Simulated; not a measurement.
The starting structures come from a database of crystals and need not be the phases stable at ambient conditions.

By PBEsol, the system below comes out a metal.

Input:

```
CELL_PARAMETERS angstrom
      2.48365     0.00000     0.00000
     -1.24182     2.15090     0.00000
      0.00000     0.00000     4.02620
ATOMIC_POSITIONS crystal
  Mn 0.66667 0.33333 0.75000
  Mn 0.33333 0.66667 0.25000
```

Space group of this cell: P6_3/mmc, hcp (Mg type). The cell is taken as given; by PBEsol its mean pressure is -11.7 GPa.

All values below come from PBEsol (plane waves, PAW).

The current runs along the normal of the first two printed vectors; no spin-orbit coupling. The runs are not spin-polarised, so any magnetic order of manganese is left out. Scaled by the factor s: all lengths (ions clamped). The meshes follow the cell: 30×30×14 and 48×48 across at s = 0.98, 30×30×14 and 42×42 across at s = 1.00, 30×30×14 and 42×42 across at s = 1.02.

| s | mean pressure (GPa) | ballistic conductance per area (both spins) (× 10¹⁵ S/m²) |
|---|---|---|
| 0.98 | 6.3 | 2.09 |
| 1.00 | -11.7 | 2.00 |
| 1.02 | -25.0 | ? |

### Question
Take the slope of the ballistic conductance per area (both spins) against ln s from the two given rows, extrapolate to s = 1.02, and say what the run there gives.

### Answer
Slope = (2.09 − 2.00) / ln 0.98 = -4.45 × 10¹⁵ S/m². The line gives 2.00 + (-4.45) × ln 1.02 = 1.91 × 10¹⁵ S/m². The run gives 1.92 × 10¹⁵ S/m², which is on the line to within the rounding of the given rows.
